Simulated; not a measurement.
Consider a 32-atom cell of Pb(Se,Te) started in the rock salt structure, site fractions Se 0.500, Te 0.500, short-range order 0.00 in the first shell of the mixed sites (0 is random, a negative value favours unlike neighbours), space group I4_1/a at the end, an ordered arrangement that its symmetry holds. Its start:

```
CELL_PARAMETERS angstrom
     -6.38864     6.39016     6.39016
      6.38864    -6.39016     6.39016
      6.38864     6.39016    -6.39016
ATOMIC_POSITIONS crystal
  Pb 0.01034 0.25014 0.73982
  Pb 0.98966 0.47948 0.48980
  Pb 0.98943 0.75001 0.26055
  Pb 0.23946 0.01059 0.75001
  Pb 0.01057 0.02112 0.01059
  Pb 0.23968 0.26020 0.49986
  Pb 0.26032 0.48980 0.25014
  Pb 0.48943 0.72888 0.73941
  Pb 0.26054 0.73941 0.99999
  Pb 0.51057 0.99999 0.48945
  Pb 0.51034 0.27052 0.26020
  Pb 0.73946 0.48945 0.72888
  Pb 0.48966 0.49986 0.01018
  Pb 0.73968 0.73982 0.47948
  Pb 0.76032 0.01018 0.27052
  Pb 0.76054 0.26055 0.02112
  Se 0.50158 0.74835 0.25002
  Te 0.50220 0.00227 0.00438
  Te 0.49780 0.25217 0.75007
  Se 0.74833 0.49998 0.25155
  Se 0.49842 0.49845 0.49678
  Te 0.74789 0.75007 0.00227
  Te 0.75211 0.99993 0.74773
  Se 0.00158 0.25155 0.25322
  Se 0.75167 0.25002 0.49845
  Te 0.00220 0.49783 0.99993
  Te 0.99780 0.74773 0.74562
  Te 0.25211 0.00438 0.25217
  Se 0.99842 0.00165 0.49998
  Se 0.25167 0.25322 0.00165
  Se 0.24833 0.49678 0.74835
  Te 0.24789 0.74562 0.49783
```

The mixing enthalpy is taken against the end members in the rock salt type, relaxed in the same cell and mesh.

The numbers are results of PBE (plane waves to 420 eV, PAW), not measurements. Scalar-relativistic, without spin–orbit coupling; with elements this heavy it can move edges by tenths of an eV. Its k-point mesh 3×3×3, Fermi–Dirac width 0.01 eV.

| end member | weight | volume per atom (Å³) | PBE gap (eV) |
|---|---|---|---|
| PbSe | 0.500 | 30.14 | 0.44 |
| PbTe | 0.500 | 35.52 | 0.83 |

**Question.** Predict the alloy's volume, bond lengths, mixing enthalpy and gap.

**Answer.** 
```
Item                                                                                                    Value
----------------------------------------------------------  -------------------------------------------------
volume per atom                                                                                      32.77 Å³
Pb–Te bonds                                                      3.256 Å on average, from 3.204 to 3.296 (48)
Pb–Se bonds                                                      3.146 Å on average, from 3.114 to 3.206 (48)
mixing enthalpy per site of the mixed sublattice                                                       27 meV
departure of the mean lattice parameter from Vegard's line  under 0.15 %, inside the noise of the relaxations
PBE gap over the mesh and listed points off it                                                        0.57 eV
```
